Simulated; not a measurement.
Functionals compared on the (11-20) surface of epsilon TaN in its 1x1 cell (cut with top plane 2 N, bottom plane 3 Ta), outermost plane spacing 0.46 Å in the ideal cut, in the program (plane waves, PAW). The structure was relaxed with PBE; the other rows are single points on it, each with its references at the same level. Cutoff 420 eV (500 eV for r2SCAN). The surface energy is the mean of two unlike faces.

Slab: 30 atoms, N15Ta15, 11.5 Å thick at the start; k 13x4x1, smearing 0.1 eV, dipole-corrected; all atoms relaxed; start symmetry kept, larger cells not searched; no spin, no spin-orbit, no U. These notes are the PBE run's.

```csv
functional,surface energy (J/m²),work function of the top face (eV),rough cost of the single point
PBE,2.59,5.66,–
LDA,3.15,6.06,roughly 2.2 core-minutes
PBEsol,2.94,5.77,around 2.3 core-minutes (rough)
RPBE,2.35,5.50,roughly 2.7 core-minutes
r2SCAN,…,…,around 5 core-minutes (rough)
```

Question: Fill in the missing entries.

Answer: 
- r2SCAN, surface energy (J/m²): 2.89
- r2SCAN, work function of the top face (eV): 5.78

The program is a quantum-chemistry and plane-wave code.
